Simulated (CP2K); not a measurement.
**Worked example: self-consistent single point of ReSe2 (P-1, 12 atoms in the cell) in CP2K**

Computed with LDA (Pade form), GPW, DZVP-MOLOPT-SR-GTH basis, GTH-PADE potentials (GTH_POTENTIALS) (CP2K).

Input:

```
&GLOBAL
  PROJECT bulk
  RUN_TYPE ENERGY_FORCE
  PRINT_LEVEL MEDIUM
&END GLOBAL
&FORCE_EVAL
  METHOD Quickstep
  STRESS_TENSOR ANALYTICAL
  &DFT
    BASIS_SET_FILE_NAME BASIS_MOLOPT
    POTENTIAL_FILE_NAME GTH_POTENTIALS
    &QS
      METHOD GPW
      EPS_DEFAULT 1E-10
    &END QS
    &MGRID
      CUTOFF 500
      REL_CUTOFF 40
      NGRIDS 5
    &END MGRID
    &SCF
      SCF_GUESS ATOMIC
      EPS_SCF 1E-6
      MAX_SCF 100
      ADDED_MOS 18
      &DIAGONALIZATION
        ALGORITHM STANDARD
      &END DIAGONALIZATION
      &MIXING
        METHOD BROYDEN_MIXING
        ALPHA 0.4
        NBUFFER 12
        BETA 1
      &END MIXING
    &END SCF
    &KPOINTS
      SCHEME MONKHORST-PACK 3 3 3
    &END KPOINTS
    &XC
      &XC_FUNCTIONAL PADE
      &END XC_FUNCTIONAL
    &END XC
    &PRINT
      &MO
        EIGENVALUES T
        OCCUPATION_NUMBERS T
        NDIGITS 8
        FILENAME mo
        &EACH
          QS_SCF 0
        &END EACH
        ADD_LAST NUMERIC
      &END MO
      &MULLIKEN ON
      &END MULLIKEN
    &END PRINT
  &END DFT
  &SUBSYS
    &CELL
      A 6.64418000 0.00000000 0.00000000
      B -3.26857100 5.92410900 0.00000000
      C -1.75557900 -1.23029800 6.73389800
      PERIODIC XYZ
    &END CELL
    &COORD
      Re      -1.46562991     1.26379257     3.31024958
      Re       3.08565991     3.43001843     3.42364842
      Re       1.41201833     1.11397648     3.34816142
      Re       0.20801167     3.57983452     3.38573658
      Se       0.03538199     2.00308824     1.48879751
      Se       1.58464801     2.69072276     5.24510049
      Se       3.25660363     1.71833301     1.70562902
      Se      -1.63657363     2.97547799     5.02826898
      Se      -0.12221293    -0.23085128     4.79493941
      Se       1.74224293     4.92466228     1.93895859
      Se       3.35131864    -0.04522958     4.61487498
      Se      -1.73128864     4.73904058     2.11902302
    &END COORD
    &KIND Re
      BASIS_SET DZVP-MOLOPT-SR-GTH-q15
      POTENTIAL GTH-PADE-q15
    &END KIND
    &KIND Se
      BASIS_SET DZVP-MOLOPT-SR-GTH-q6
      POTENTIAL GTH-PADE-q6
    &END KIND
  &END SUBSYS
  &PRINT
    &FORCES ON
    &END FORCES
    &STRESS_TENSOR ON
    &END STRESS_TENSOR
  &END PRINT
&END FORCE_EVAL
```

Output, abridged:

```
 GLOBAL| Method name                                                        CP2K
 GLOBAL| Project name                                                       bulk
 GLOBAL| Run type                                                   ENERGY_FORCE

 CELL| Volume [angstrom^3]:                                           265.051926
 CELL| Vector a [angstrom]:       6.644     0.000     0.000   |a| =     6.644180
 CELL| Vector b [angstrom]:      -3.269     5.924     0.000   |b| =     6.765990
 CELL| Vector c [angstrom]:      -1.756    -1.230     6.734   |c| =     7.066900
 CELL| Angle (b,c), alpha [degree]:                                    91.857898
 CELL| Angle (a,c), beta  [degree]:                                   104.384201
 CELL| Angle (a,b), gamma [degree]:                                   118.887301
 CELL| Numerically orthorhombic:                                              NO
 CELL| Periodicity                                                           XYZ

 DFT| Spin restricted Kohn-Sham (RKS) calculation                            RKS
 DFT| Multiplicity                                                             1
 DFT| Number of spin states                                                    1
 DFT| Charge                                                                   0
 DFT| XC density smoothing                                                  NONE
 DFT| XC derivatives                                                          PW

 QS| Method:                                                                 GPW
 QS| Density plane wave grid type                        NON-SPHERICAL FULLSPACE
 QS| Number of grid levels:                                                    5
 QS| Density cutoff [a.u.]:                                                250.0
 QS| Multi grid cutoff [a.u.]: 1) grid level                               250.0
   [... lines left out ...]
 BRILLOUIN| Wavefunction type                                            COMPLEX
 BRILLOUIN| List of Kpoints [2 Pi/Bohr]                                       14
 BRILLOUIN| Number           Weight            X              Y              Z
 BRILLOUIN|     1           0.07407       -0.33333       -0.33333       -0.33333
 BRILLOUIN|     2           0.07407       -0.33333       -0.33333        0.00000
 BRILLOUIN|     3           0.07407       -0.33333       -0.33333        0.33333
   [... 11 lines left out ...]
 *******************************************************************************

 Extrapolation method: initial_guess

 Re-scaling the density matrix to get the right number of electrons
                  # Electrons              Trace(P)               Scaling factor
                          108               108.000                        1.000

 Number of electrons:                                                        108
 Number of occupied orbitals:                                                 54
 Number of molecular orbitals:                                                72

 Number of orbital functions:                                                208
 Number of independent orbital functions:                                    208
 SCF WAVEFUNCTION OPTIMIZATION

  Step     Update method      Time    Convergence         Total energy    Change
     1 NoMix/Diag. 0.40E+00      -     1.30689361      -395.5655185641 -3.96E+02
     2 Broy./Diag. 0.40E+00      -     0.04036708      -394.5539061410  1.01E+00
     3 Broy./Diag. 0.40E+00      -     0.02231425      -393.8429912500  7.11E-01
     4 Broy./Diag. 0.40E+00      -     0.01154094      -393.7356951871  1.07E-01
     5 Broy./Diag. 0.40E+00      -     0.00543522      -393.7578434795 -2.21E-02
     6 Broy./Diag. 0.40E+00      -     0.00334297      -393.7735937330 -1.58E-02
     7 Broy./Diag. 0.40E+00      -     0.00132293      -393.7992588736 -2.57E-02
   [... 3 lines left out ...]
    11 Broy./Diag. 0.40E+00      -     0.00002228      -393.8200539884  4.34E-04
    12 Broy./Diag. 0.40E+00      -     0.00000723      -393.8199518265  1.02E-04
    13 Broy./Diag. 0.40E+00      -     0.00000218      -393.8199784588 -2.66E-05
    14 Broy./Diag. 0.40E+00      -     0.00000163      -393.8200278127 -4.94E-05
    15 Broy./Diag. 0.40E+00      -     0.00000036      -393.8200371650 -9.35E-06
  *** SCF run converged in    15 steps ***

  Electronic density on regular grids:       -107.9999999998        0.0000000002
  Core density on regular grids:              107.9999999862       -0.0000000138
  Total charge density on r-space grids:       -0.0000000137
  Total charge density g-space grids:          -0.0000000137

  Overlap energy of the core charge distribution:               0.00000005828542
  Self energy of the core charge distribution:               -638.32947998732834
  Core Hamiltonian energy:                                    141.82362422064230
  Hartree energy:                                             153.35710087846090
  Exchange-correlation energy:                                -50.67128233507644

  Total energy:                                              -393.82003716501623

                     Mulliken Population Analysis

 #  Atom  Element  Kind  Atomic population                           Net charge
       1     Re       1         15.384140                             -0.384140
       2     Re       1         15.384140                             -0.384140
       3     Re       1         15.380116                             -0.380116
       4     Re       1         15.380116                             -0.380116
       5     Se       2          5.813128                              0.186872
       6     Se       2          5.813128                              0.186872
       7     Se       2          5.801137                              0.198863
       8     Se       2          5.801137                              0.198863
       9     Se       2          5.802060                              0.197940
      10     Se       2          5.802059                              0.197941
      11     Se       2          5.819420                              0.180580
      12     Se       2          5.819420                              0.180580
 # Total charge                            108.000000                  0.000000

 ENERGY| Total FORCE_EVAL ( QS ) energy [hartree]           -393.820031222672867

 FORCES| Atomic forces [hartree/bohr]
   [... lines left out ...]
 FORCES|      3 -8.38705225E-03  1.46854989E-02  8.17854293E-04   1.69314916E-02
 FORCES|      4  8.38706771E-03 -1.46855127E-02 -8.17852305E-04   1.69315112E-02
 FORCES|      5  7.28610687E-04  7.45556670E-04  8.79873930E-05   1.04616923E-03
 FORCES|      6 -7.28606747E-04 -7.45556079E-04 -8.79849778E-05   1.04616586E-03
 FORCES|      7  2.35917954E-04 -1.67216408E-03  3.50956324E-03   3.89471746E-03
 FORCES|      8 -2.35917409E-04  1.67217041E-03 -3.50956936E-03   3.89472566E-03
 FORCES|      9 -5.57770676E-04 -1.76112503E-03 -5.91300781E-03   6.19486327E-03
 FORCES|     10  5.57773836E-04  1.76113174E-03  5.91300358E-03   6.19486142E-03
 FORCES|     11 -6.88836894E-05  1.31485589E-03 -8.75253297E-03   8.85101262E-03
 FORCES|     12  6.88872626E-05 -1.31485287E-03  8.75253717E-03   8.85101635E-03
 FORCES| Sum    -3.21444260E-14  1.42288091E-13  6.28039287E-14
 FORCES| Total atomic force                                       1.58819075E-13

 STRESS| Analytical stress tensor [bar]
 STRESS|                        x                   y                   z
 STRESS|      x       -9.44032076050E+04   5.65197219993E+02  -2.09806767272E+03
 STRESS|      y        5.65197219993E+02  -8.68319875159E+04  -1.80287877849E+02
 STRESS|      z       -2.09806767272E+03  -1.80287877849E+02  -3.90407498931E+04
 STRESS| 1/3 Trace                                            -7.34253150047E+04
```

The run converged in 15 iterations.

The starting cell comes from a database of computed structures (which also holds hypothetical and non-ambient phases and stackings), without a prior relaxation at this level. Values carry the incompleteness of an atom-centred basis. With a pressure of about -7 GPa the cell is away from its equilibrium volume at this level.

Cost on one core of a shared machine: roughly 70 s.
